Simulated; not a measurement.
zinc blende BAs, the quasi-harmonic free energy with PBEsol density-functional theory (plane waves, PAW). Dynamical quadrupoles are not included in the interpolation of the phonons between the solved wave vectors.

```json
[
 {"T (K)": "150", "α_L (10⁻⁶/K)": "1.8", "C_P (J/mol/K)": "20.0", "bulk modulus B_T (GPa)": "137", "γ": "0.62"},
 {"T (K)": "200", "α_L (10⁻⁶/K)": "2.7", "C_P (J/mol/K)": "25.8", "bulk modulus B_T (GPa)": "137", "γ": "0.71"},
 {"T (K)": "250", "α_L (10⁻⁶/K)": "3.5", "C_P (J/mol/K)": "30.7", "bulk modulus B_T (GPa)": "137", "γ": "0.77"},
 {"T (K)": "350", "α_L (10⁻⁶/K)": "4.7", "C_P (J/mol/K)": "___", "bulk modulus B_T (GPa)": "136", "γ": "0.84"},
 {"T (K)": "400", "α_L (10⁻⁶/K)": "5.1", "C_P (J/mol/K)": "40.0", "bulk modulus B_T (GPa)": "135", "γ": "0.86"},
 {"T (K)": "850", "α_L (10⁻⁶/K)": "6.7", "C_P (J/mol/K)": "___", "bulk modulus B_T (GPa)": "130", "γ": "0.92"},
 {"T (K)": "950", "α_L (10⁻⁶/K)": "6.9", "C_P (J/mol/K)": "48.6", "bulk modulus B_T (GPa)": "129", "γ": "0.93"},
 {"T (K)": "1000", "α_L (10⁻⁶/K)": "6.9", "C_P (J/mol/K)": "48.9", "bulk modulus B_T (GPa)": "128", "γ": "0.93"}
]
```

### Question
What belongs in the gaps?

### Answer

- 350, C_P (J/mol/K): 37.7
- 850, C_P (J/mol/K): 48.0

No phase change or melting is allowed for: the numbers belong to this structure as given.

The PAW data sets were generated under PBE and serve the other functionals too.

The program is a quantum-chemistry and plane-wave code.
